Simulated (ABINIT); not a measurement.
# Convergence test for Y₂MgNi₂ (P4/mbm, 10 atoms in the cell)

```
CELL_PARAMETERS angstrom
      7.33614     0.00000     0.00000
      0.00000     7.33614     0.00000
      0.00000     0.00000     3.74589
ATOMIC_POSITIONS crystal
  Y  0.17526 0.67526 0.50000
  Y  0.82474 0.32474 0.50000
  Y  0.32474 0.17526 0.50000
  Y  0.67526 0.82474 0.50000
  Mg 0.50000 0.50000 0.00000
  Mg 0.00000 0.00000 0.00000
  Ni 0.88348 0.61652 0.00000
  Ni 0.11652 0.38348 0.00000
  Ni 0.38348 0.88348 0.00000
  Ni 0.61652 0.11652 0.00000
```

Level of theory: PBEsol, norm-conserving pseudopotentials (PseudoDojo nc-sr-04 PBEsol standard) (plane waves; ABINIT).

The starting cell comes from a database of computed structures (which also holds hypothetical and non-ambient phases and stackings), without a prior relaxation at this level. Spin polarisation is off. Without a gap this mesh is coarse (it stands for a supercell whose shortest vector is 19 Å).

Held fixed: pseudos = [Y.upf, Mg.upf, Ni.upf]; ecut = 98 Ry; ixc = -116133; occopt = 3; tsmear = 0.00499791 Ha; nshiftk = 1; shiftk = 0 0 0; potentials = PseudoDojo nc-sr-04 PBEsol standard; nband = 84; kptopt = 1; nstep = 100; tolvrs = 1e-11.

ΔF is the free energy per atom less that of the last row (3 3 5). The basis doesn't grow with the mesh: in the first two rows time-reversal symmetry lets the code store, and count, only half of the plane waves.

| ngkpt | ΔF (meV/atom) | pressure (GPa) | largest force (eV/Å) | k-points | plane waves |
|---|---|---|---|---|---|
| 1 1 1 | -617.5 | -3.17 | 0.943 | 1 | 11120 |
| 1 1 2 | -19.9 | -2.43 | 0.746 | 2 | 11159 |
| 2 2 3 | 0.29 | -2.26 | 0.051 | 6 | 22328 |
| 3 3 5 | 0.00 | -2.07 | 0.071 | 9 | 22323 |

Pressure within 1 GPa of the last row: from ngkpt = 1 1 2 on; the one before it is off by 1.1 GPa. On the densest mesh run, it is -2.1 GPa at this level of theory and with the other settings as held.
